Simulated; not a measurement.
Take SrTe in the rock salt structure (space group Fm-3m, No. 225; a = 6.6067 Å) as the base. Axes: x, y, z lie along the cube axes.

Level of theory: PBEsol (PAW; 420 eV plane waves; scalar-relativistic without spin-orbit coupling).

Perturbation: a pure shear with ε_xy = ε_yx = 0.0200; the atoms relax in the strained cell.

**Question.** Predict the stress tensor and what it implies for the stiffness.

**Answer.** Stress of the strained cell less that of the base (GPa, compression positive):
```
   0.01   -0.60    0.00
  -0.60    0.01    0.00
   0.00    0.00   -0.02
```

Then −Δσ/γ with γ = 2ε = 0.0400 gives secant stiffness values (nonlinear terms included at this strain): C66 ≈ 15 GPa.

Stability against distortions was not tested.
